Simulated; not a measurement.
Cl on the unreconstructed (0001) surface of Nb2AlC (top plane Al), one in a 1x1 cell, started at the site 'top Al'

These are PBE (plane waves to 420 eV, PAW) values and carry that method's errors.

Set-up: 10 atoms, 13.9 Å thick at the start under the adsorbate; mesh 10x10x1; 0.1 eV smearing; dipole correction on; 4 atoms held, the rest relaxed; start symmetry kept, larger cells not searched; no spin, no spin-orbit, no U, no dispersion correction.

```json
{
  "adsorption energy against ½ Cl2(g)": "-44.6 kcal/mol",
  "work_function_of_the_top_face": "6.38 eV",
  "change_of_the_work_function": "2.24 eV",
  "shift_of_the_top_vacuum_level_against_the_same_slab_when_clean": "2.24 eV",
  "energy_released_by_relaxation": "0.17 eV",
  "height_of_the_binding_atom_over_the_top_host_atoms": "2.098 Å",
  "nearest_host_atoms_of_the_binding_atom": "Al at 2.10 Å, Nb at 4.65 Å, C at 5.81 Å",
  "host_atoms_bonded_to_the_adsorbate_at_the_end": "Al",
  "largest_move_of_a_host_atom": "0.02 Å",
  "cost": "around 80 core-seconds (rough)"
}
```

More negative is more strongly bound.
